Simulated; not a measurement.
## Planar faults of Y

In-plane lattice held at the perfect crystal's; energies per fault against the perfect crystal. Materials are held in the type named, stable or not.

Level of theory: PBE (plane waves to 420 eV, PAW). No spin–orbit coupling.

```tsv
fault	layers in the cell	energy (mJ/m²)	excess height (Å)
extrinsic fault in 3C	10	-110	-0.09
E fault in 2H	11	?	?
I1 fault in 2H	12	30	+0.05
I2 fault in 2H	14	85	+0.09
intrinsic fault in 3C	8	-85	-0.09
twin boundary in 3C	12	-55	-0.04
```

### Question
Some entries are withheld; supply them.

### Answer

- E fault in 2H, excess height (Å): +0.14
- E fault in 2H, energy (mJ/m²): 135
